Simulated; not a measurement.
Start from CaS in the rock salt structure (space group Fm-3m, No. 225).

```xyz
2
Lattice="0.0000 2.8560 2.8560 2.8560 0.0000 2.8560 2.8560 2.8560 0.0000" Properties=species:S:1:pos:R:3 pbc="T T T"
Ca     0.0000     0.0000     0.0000
S      2.8560     2.8560     2.8560
```

Cartesian axes are those of the cell as printed.

Level of theory: PBE/PAW, no spin-orbit coupling.

Strains are applied to the cell and any free atomic positions relax.

One change was made to it. Results:

```json
[
 {"quantity": "smallest direct gap", "base": "3.18 eV", "after": "3.14 eV"},
 {"quantity": "valence-band top at Γ (three highest levels, from the VBM)", "base": "0.00, 0.00, 0.00 eV", "after": "0.00, -0.03, -0.06 eV"},
 {"quantity": "energy relative to the base (free energy F)", "base": "0 meV/atom", "after": "+0.3 meV/atom"}
]
```

**Question.** What was done to the base?
A. tensor shear ε_xy = +0.57 %
B. tensor shear ε_xy = +1.71 %
C. tensor shear ε_xy = +2.00 %

**Answer.** A, tensor shear ε_xy = +0.57 %. For comparison, the valence-band top at Γ in the other runs: tensor shear ε_xy = +2.00 % gives 0.00, -0.11, -0.20 eV; tensor shear ε_xy = +1.71 % gives 0.00, -0.09, -0.17 eV.

Gaps are Kohn–Sham eigenvalue differences; semilocal functionals usually give less than the measured gap. No phonon test of stability was made.
